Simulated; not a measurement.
## AlRu, response to strain

The reference is AlRu in the CsCl type structure (space group Pm-3m, No. 221; a = 2.9545 Å; relaxed with 0.1 eV smearing). Axes: x, y, z lie along the cube axes.

Strains are applied to the cell and any free atomic positions relax.

Level of theory: LDA, PAW, 420 eV (no spin-orbit coupling).

Candidates:
(a) uniaxial strain ε_zz = +3.00 %
(b) uniaxial strain ε_zz = −1.00 %
(c) uniaxial strain ε_zz = −2.00 %
(d) uniaxial strain ε_zz = −0.50 %
(e) uniaxial strain ε_zz = +2.50 %

Notes on the quantities. energy relative to the base: free energy F.

Order them by energy relative to the base, highest first.

(a) uniaxial strain ε_zz = +3.00 % (+12 meV/atom), (e) uniaxial strain ε_zz = +2.50 % (+8.4 meV/atom), (c) uniaxial strain ε_zz = −2.00 % (+6.0 meV/atom), (b) uniaxial strain ε_zz = −1.00 % (+1.5 meV/atom), (d) uniaxial strain ε_zz = −0.50 % (+0.4 meV/atom)

Whether these cells are dynamically stable was not tested. The final runs are not spin-polarised.
